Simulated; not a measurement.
Structure of liquid or glassy (it is in mid-quench) silicon nitride (Si45N60) (periodic cell): The frame is taken from the quench, at a set temperature of 2392 K (mean kinetic temperature of the ramp that ends there 2617 K), run with the CHGNet potential and a short-range wall. N atoms were pushed apart under 1.9 Å during the dynamics, to hinder bonds among them. The volume is set by the preparation, not predicted. It is a model cell: composition and starting density were chosen by hand, and all elements were melted together. Levels lie close to the Fermi energy in this frame, and no moments were tried. The stretch lasted under a few ps.

```yaml
crystal:
  lattice:
    - [10.65080, 0.00000, 0.00000]
    - [0.00000, 10.65080, 0.00000]
    - [0.00000, 0.00000, 10.65080]
  atoms:
    - { symbol: Si, position: [0.80405, 0.07472, 0.07799] }
    - { symbol: Si, position: [0.43047, 0.89620, 0.78978] }
    - { symbol: Si, position: [0.43944, 0.74774, 0.47135] }
    - { symbol: Si, position: [0.97668, 0.78761, 0.55036] }
    - { symbol: Si, position: [0.73673, 0.57784, 0.06112] }
    - { symbol: Si, position: [0.13698, 0.96505, 0.43481] }
    - { symbol: Si, position: [0.46766, 0.13774, 0.81351] }
    - { symbol: Si, position: [0.90063, 0.22209, 0.66715] }
    - { symbol: Si, position: [0.93459, 0.40400, 0.89001] }
    - { symbol: Si, position: [0.03078, 0.67473, 0.76003] }
    - { symbol: Si, position: [0.08408, 0.98716, 0.72547] }
    - { symbol: Si, position: [0.31239, 0.60994, 0.67821] }
    - { symbol: Si, position: [0.32591, 0.32612, 0.11403] }
    - { symbol: Si, position: [0.70439, 0.69023, 0.46068] }
    - { symbol: Si, position: [0.72602, 0.24642, 0.88997] }
    - { symbol: Si, position: [0.93186, 0.04799, 0.28091] }
    - { symbol: Si, position: [0.50726, 0.29464, 0.44318] }
    - { symbol: Si, position: [0.47510, 0.02577, 0.36341] }
    - { symbol: Si, position: [0.17312, 0.47686, 0.88276] }
    - { symbol: Si, position: [0.29573, 0.93588, 0.21780] }
    - { symbol: Si, position: [0.80814, 0.43515, 0.32054] }
    - { symbol: Si, position: [0.20227, 0.21831, 0.89057] }
    - { symbol: Si, position: [0.67744, 0.47685, 0.82619] }
    - { symbol: Si, position: [0.27243, 0.79673, 0.94213] }
    - { symbol: Si, position: [0.12407, 0.02648, 0.03519] }
    - { symbol: Si, position: [0.18169, 0.67397, 0.40669] }
    - { symbol: Si, position: [0.22869, 0.22252, 0.35524] }
    - { symbol: Si, position: [0.50612, 0.09585, 0.08403] }
    - { symbol: Si, position: [0.82709, 0.75720, 0.97042] }
    - { symbol: Si, position: [0.21804, 0.19038, 0.62138] }
    - { symbol: Si, position: [0.45978, 0.58773, 0.29248] }
    - { symbol: Si, position: [0.03105, 0.61050, 0.04695] }
    - { symbol: Si, position: [0.29199, 0.64351, 0.12368] }
    - { symbol: Si, position: [0.85800, 0.53233, 0.56842] }
    - { symbol: Si, position: [0.53236, 0.41877, 0.66888] }
    - { symbol: Si, position: [0.05428, 0.39030, 0.47676] }
    - { symbol: Si, position: [0.10581, 0.48025, 0.26226] }
    - { symbol: Si, position: [0.45798, 0.42099, 0.89392] }
    - { symbol: Si, position: [0.88067, 0.00976, 0.55848] }
    - { symbol: Si, position: [0.55652, 0.37469, 0.23615] }
    - { symbol: Si, position: [0.74122, 0.93500, 0.81818] }
    - { symbol: Si, position: [0.66933, 0.72470, 0.71992] }
    - { symbol: Si, position: [0.53710, 0.69589, 0.98345] }
    - { symbol: Si, position: [0.56587, 0.98966, 0.56521] }
    - { symbol: Si, position: [0.72441, 0.16258, 0.40599] }
    - { symbol: N, position: [0.98809, 0.99490, 0.42020] }
    - { symbol: N, position: [0.31335, 0.70351, 0.30804] }
    - { symbol: N, position: [0.80528, 0.78420, 0.80702] }
    - { symbol: N, position: [0.76438, 0.96551, 0.96540] }
    - { symbol: N, position: [0.58390, 0.09290, 0.44959] }
    - { symbol: N, position: [0.45641, 0.90673, 0.47031] }
    - { symbol: N, position: [0.20956, 0.00370, 0.61031] }
    - { symbol: N, position: [0.09579, 0.33310, 0.87765] }
    - { symbol: N, position: [0.40391, 0.49205, 0.74120] }
    - { symbol: N, position: [0.57500, 0.70596, 0.34324] }
    - { symbol: N, position: [0.22714, 0.91177, 0.08044] }
    - { symbol: N, position: [0.73184, 0.52657, 0.69781] }
    - { symbol: N, position: [0.47649, 0.98030, 0.20697] }
    - { symbol: N, position: [0.20636, 0.32409, 0.23171] }
    - { symbol: N, position: [0.73072, 0.96673, 0.66132] }
    - { symbol: N, position: [0.78695, 0.09882, 0.26434] }
    - { symbol: N, position: [0.45705, 0.04499, 0.94252] }
    - { symbol: N, position: [0.97330, 0.05505, 0.11776] }
    - { symbol: N, position: [0.57040, 0.79868, 0.82759] }
    - { symbol: N, position: [0.09421, 0.79985, 0.41460] }
    - { symbol: N, position: [0.97639, 0.62147, 0.62735] }
    - { symbol: N, position: [0.82022, 0.74754, 0.53788] }
    - { symbol: N, position: [0.29664, 0.81372, 0.79036] }
    - { symbol: N, position: [0.68331, 0.72329, 0.03526] }
    - { symbol: N, position: [0.12055, 0.53107, 0.39748] }
    - { symbol: N, position: [0.23896, 0.16301, 0.04831] }
    - { symbol: N, position: [0.45815, 0.42334, 0.37853] }
    - { symbol: N, position: [0.30863, 0.65124, 0.52025] }
    - { symbol: N, position: [0.79385, 0.44609, 0.96230] }
    - { symbol: N, position: [0.75176, 0.52680, 0.44088] }
    - { symbol: N, position: [0.00360, 0.76916, 0.97580] }
    - { symbol: N, position: [0.13188, 0.59958, 0.16423] }
    - { symbol: N, position: [0.55426, 0.68191, 0.58979] }
    - { symbol: N, position: [0.08051, 0.82246, 0.87443] }
    - { symbol: N, position: [0.50634, 0.01728, 0.70491] }
    - { symbol: N, position: [0.69124, 0.47230, 0.18397] }
    - { symbol: N, position: [0.18002, 0.55856, 0.73631] }
    - { symbol: N, position: [0.70091, 0.19722, 0.04006] }
    - { symbol: N, position: [0.46231, 0.23342, 0.13423] }
    - { symbol: N, position: [0.39889, 0.74143, 0.03645] }
    - { symbol: N, position: [0.92813, 0.38736, 0.58532] }
    - { symbol: N, position: [0.11611, 0.05489, 0.86715] }
    - { symbol: N, position: [0.97437, 0.42343, 0.33199] }
    - { symbol: N, position: [0.38461, 0.19234, 0.39210] }
    - { symbol: N, position: [0.97433, 0.56355, 0.87931] }
    - { symbol: N, position: [0.04312, 0.15486, 0.64365] }
    - { symbol: N, position: [0.20747, 0.04073, 0.31378] }
    - { symbol: N, position: [0.30582, 0.23597, 0.75070] }
    - { symbol: N, position: [0.22093, 0.63418, 0.96854] }
    - { symbol: N, position: [0.55535, 0.28131, 0.84790] }
    - { symbol: N, position: [0.88039, 0.63700, 0.09095] }
    - { symbol: N, position: [0.41594, 0.53062, 0.15405] }
    - { symbol: N, position: [0.17000, 0.27438, 0.48994] }
    - { symbol: N, position: [0.81390, 0.14400, 0.53607] }
    - { symbol: N, position: [0.55039, 0.28766, 0.58934] }
    - { symbol: N, position: [0.56164, 0.51558, 0.95016] }
    - { symbol: N, position: [0.66635, 0.30152, 0.33280] }
    - { symbol: N, position: [0.80207, 0.23357, 0.77400] }
    - { symbol: N, position: [0.95970, 0.90638, 0.66001] }
    - { symbol: N, position: [0.30667, 0.38678, 0.93878] }
```

All values below come from PBE, scalar-relativistic without spin-orbit coupling (plane waves to 420 eV, PAW). Sampling: the zone centre alone; Fermi-Dirac width 0.1 eV; no spin polarisation. One k-point is coarse where levels lie close to the Fermi energy, as here: forces can move by some tenths of an eV/Å on a denser mesh.

Problem. What static pressure (without the ions' kinetic part) does the frame have on this sampling and cutoff?

Solution. 0.14 GPa

Problem. Predict the force on each atom.

Solution. 
| atom | Fx | Fy | Fz |
|---|---|---|---|
| Si1 | -0.17 | 0.79 | 0.26 |
| Si2 | 2.96 | -0.25 | 0.98 |
| Si3 | 2.25 | -1.99 | -0.07 |
| Si4 | -0.94 | -3.07 | -0.38 |
| Si5 | 0.66 | -5.42 | 4.10 |
| Si6 | 3.54 | -1.67 | 3.56 |
| Si7 | -1.30 | 1.93 | -1.42 |
| Si8 | 3.58 | 2.73 | -6.65 |
| Si9 | 1.79 | 1.39 | -0.75 |
| Si10 | 2.72 | -1.93 | 3.87 |
| Si11 | 1.38 | 2.12 | 0.14 |
| Si12 | 0.14 | 0.07 | -0.20 |
| Si13 | -2.18 | -3.13 | -1.42 |
| Si14 | -5.85 | -3.40 | -2.04 |
| Si15 | -7.28 | 1.73 | 8.38 |
| Si16 | 1.78 | -0.13 | -1.85 |
| Si17 | -0.61 | -2.09 | 0.30 |
| Si18 | -3.56 | 1.88 | -2.18 |
| Si19 | 2.05 | 3.77 | -1.15 |
| Si20 | 2.06 | 0.53 | -0.03 |
| Si21 | -3.27 | -0.04 | -1.64 |
| Si22 | 1.60 | -3.73 | 1.18 |
| Si23 | 0.47 | -1.02 | 4.19 |
| Si24 | -3.96 | -1.73 | 1.89 |
| Si25 | 0.53 | 3.58 | -1.68 |
| Si26 | 4.65 | -1.69 | 1.24 |
| Si27 | 3.58 | -1.43 | -2.34 |
| Si28 | 0.18 | -1.81 | -0.34 |
| Si29 | 3.64 | 2.38 | 0.02 |
| Si30 | -2.58 | -3.89 | 0.98 |
| Si31 | 0.98 | 0.26 | 3.58 |
| Si32 | -0.83 | 4.49 | -4.66 |
| Si33 | 0.88 | -1.34 | -0.70 |
| Si34 | -2.41 | -0.68 | 2.24 |
| Si35 | 0.14 | -0.26 | -0.16 |
| Si36 | -0.95 | 1.42 | 0.62 |
| Si37 | 1.21 | -4.38 | -4.52 |
| Si38 | -3.38 | -2.41 | -2.63 |
| Si39 | 0.34 | -2.67 | 1.47 |
| Si40 | 1.31 | -0.05 | -1.74 |
| Si41 | -0.64 | -2.29 | -1.55 |
| Si42 | -0.32 | -0.58 | -1.89 |
| Si43 | 0.08 | 0.60 | -2.76 |
| Si44 | 2.60 | -1.28 | 2.33 |
| Si45 | -1.03 | 0.93 | -2.20 |
| N46 | -5.47 | 2.38 | -0.50 |
| N47 | 0.82 | 0.40 | -2.94 |
| N48 | -0.07 | -2.53 | 0.05 |
| N49 | 1.49 | -0.08 | 2.27 |
| N50 | 3.89 | 0.82 | -0.38 |
| N51 | 0.09 | 0.34 | 0.86 |
| N52 | -0.25 | 0.47 | -3.01 |
| N53 | -5.13 | 2.96 | 0.37 |
| N54 | 2.96 | -0.78 | -0.61 |
| N55 | -2.28 | -1.09 | 0.99 |
| N56 | -0.58 | -2.11 | -1.69 |
| N57 | 1.79 | 3.35 | -3.13 |
| N58 | -1.62 | 0.64 | 0.04 |
| N59 | -0.82 | 3.24 | 0.04 |
| N60 | -1.66 | 0.28 | -2.76 |
| N61 | -0.11 | -1.41 | 0.26 |
| N62 | 0.06 | -1.02 | -1.79 |
| N63 | -0.29 | -0.56 | 1.17 |
| N64 | -2.51 | 0.45 | 1.16 |
| N65 | -1.59 | 1.43 | 2.80 |
| N66 | 0.81 | 2.58 | -2.84 |
| N67 | -0.13 | 2.16 | -1.45 |
| N68 | 2.51 | 0.74 | -2.73 |
| N69 | -2.08 | -0.40 | 0.56 |
| N70 | 3.29 | 2.15 | 7.86 |
| N71 | -1.49 | 1.01 | -2.09 |
| N72 | 0.28 | 5.02 | -4.59 |
| N73 | 1.07 | 1.56 | 2.18 |
| N74 | -2.00 | -2.25 | -3.21 |
| N75 | 2.01 | 1.52 | 0.77 |
| N76 | 0.06 | 2.58 | -0.94 |
| N77 | -0.01 | -1.66 | 2.66 |
| N78 | 3.20 | 1.63 | -0.13 |
| N79 | -1.31 | -3.31 | 0.52 |
| N80 | -3.33 | 1.23 | 2.87 |
| N81 | 0.01 | 0.28 | 1.29 |
| N82 | -1.98 | 0.20 | 1.37 |
| N83 | 1.17 | -1.56 | -0.18 |
| N84 | -0.08 | 6.83 | 1.96 |
| N85 | 0.68 | 1.76 | 0.35 |
| N86 | 1.41 | -2.03 | -0.06 |
| N87 | 0.43 | 1.62 | 2.11 |
| N88 | -6.14 | -3.88 | -1.90 |
| N89 | 1.24 | -2.46 | 0.21 |
| N90 | 2.29 | -1.72 | -0.28 |
| N91 | -1.35 | -0.71 | 2.54 |
| N92 | 0.16 | 0.28 | -0.42 |
| N93 | 0.27 | -2.34 | 0.52 |
| N94 | -0.47 | -1.34 | 0.51 |
| N95 | -1.08 | -0.03 | 0.33 |
| N96 | -0.90 | -0.42 | 1.51 |
| N97 | -1.23 | -1.91 | -0.99 |
| N98 | -0.92 | 1.77 | -0.11 |
| N99 | -0.22 | 3.75 | -1.24 |
| N100 | 0.21 | 1.26 | 1.51 |
| N101 | 2.63 | 4.86 | 0.66 |
| N102 | 1.22 | -1.80 | 2.90 |
| N103 | 2.53 | 0.03 | -2.04 |
| N104 | 1.86 | 0.10 | -1.26 |
| N105 | 0.79 | -0.50 | 3.70 |
(forces in eV/Å)
